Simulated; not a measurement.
Data:

```xyz
5
Lattice="6.0028 0.0000 0.0000 0.0000 6.0028 0.0000 0.0000 0.0000 5.9307" Properties=species:S:1:pos:R:3 pbc="T T T"
Cs     0.0000     0.0000     0.0000
Pb     3.0014     3.0014     2.9654
Br     3.0014     0.0000     2.9654
Br     0.0000     3.0014     2.9654
Br     3.0014     3.0014     0.0000
```

No spin polarisation.

All numbers come from an electronic-structure code, PBE, PAW, cutoff 420 eV, scalar-relativistic without spin-orbit coupling. k-mesh 6×6×6 (Γ-centred); smearing 0.05 eV (Fermi–Dirac).

Question: Estimate the hole mass.

Answer: 0.16 mₑ along z, 0.18 mₑ across (at R).

Question: Estimate the pressure (mean of the normal stresses, compression positive).

Answer: 0.24 GPa.

With Pb present, leaving out spin-orbit coupling can change the band edges. The levels and masses belong to the bands next to the band gap. The cells carry an imposed strain or load. Effective masses come from finite differences of ±0.01 Å⁻¹. Stability against distortions was not tested. The cell was made from CsPbBr3 in the cubic perovskite structure (space group Pm-3m, No. 221) by this change: uniaxial strain ε_zz = −1.20 %. Many cubic perovskites are stable only at high temperature; tilts and polar distortions were not tested. This is not the structure that CsPbBr3 has at room temperature and ambient pressure.
